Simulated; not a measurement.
How the equilibrium lattice constant a of ZnS (P3m1, No. 156, 32 atoms in the cell; start mp-556775; a measured phase of this formula has another space group) moves with the method

No measured value is used here.

```
level (code)           value (Å)
---------------------  ---------
LDA               3.742
PBE               3.847
r²SCAN+rVV10      3.794
```

PBE: the relaxation could not lower the start's symmetry, so the cell can be a saddle point above a distorted one. Cutoffs differ between the levels. The program's density-functional and Hartree–Fock values are scalar-relativistic unless marked +SOC, with PAW data made under PBE.

A start named mp-… is a Materials Project structure, which need not be a measured phase.

The program is an electronic-structure code.
